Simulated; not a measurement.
Surface energy of the (301) surface of tetragonal indium in its 1x1 cell, outermost plane spacing 1.08 Å in the ideal cut, worked from total energies, which count from the potentials' own zero.

These are PBE (plane waves to 420 eV, PAW) values and carry that method's errors.

Set-up: 10 atoms, 9.7 Å thick at the start (thin: gaps and levels are the slab's own); mesh 12x5x1; 0.1 eV smearing; dipole correction on; all atoms relaxed; held to the part of the start's symmetry that mesh and held atoms allow; no spin, no spin-orbit, no U.

```tsv
quantity	value
slab, In10	-55977.3284 eV
bulk cell, In, on the slab's in-plane mesh	-5597.8462 eV
area of one face	25.366 Å²
```

Task: What surface energy follows, as the mean over the slab's two faces?

Result: the slab holds N = 10 bulk cells, so E(slab) − N·E(bulk) = 1.133 eV. Divided by 2A = 50.73 Å² this is 22.3 meV/Å², and with 1 eV/Å² = 16.02 J/m², γ = 0.36 J/m².
